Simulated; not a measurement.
**What 3 layers does to CsI**

Consider CsI in the CsCl type structure (space group Pm-3m, No. 221; a = 4.667 Å). Axes: x, y, z lie along the cube axes.

Now apply this change: a free-standing slab of 3 layers (6 atoms, 2 a layer) is cut normal to [110], with 15 Å of vacuum and the in-plane cell held at bulk.

Computed with PBE, PAW, 420 eV (spin-orbit coupling left out). Γ-centred 7×5×1 mesh, Fermi–Dirac width 0.05 eV, for the changed cell.

- Layer's space group (with vacuum) = Pmmm (No. 47)
- Shortest interatomic distance = 3.968 Å (base 4.042 Å)
- Band gap = 3.28 eV (base 3.69 eV)
- Gap character = direct at Γ
- Valence-band top at Γ (three highest levels, from the VBM) = 0.00, -0.05, -0.42 eV
- Excess energy per area of both faces (slab less bulk energy over the cell's area: twice a surface energy) = 0.21 J/m²
- Thickness between the outermost nuclei = 6.58 Å
- Change of the spacing d12 from its bulk value of 3.300 Å = -1.5 %

The excess energy carries the mismatch between the slab's and the bulk's meshes. With I present, leaving out spin-orbit coupling can change the band edges. No phonon test of stability was made. k-point labels follow each cell's own Brillouin zone.
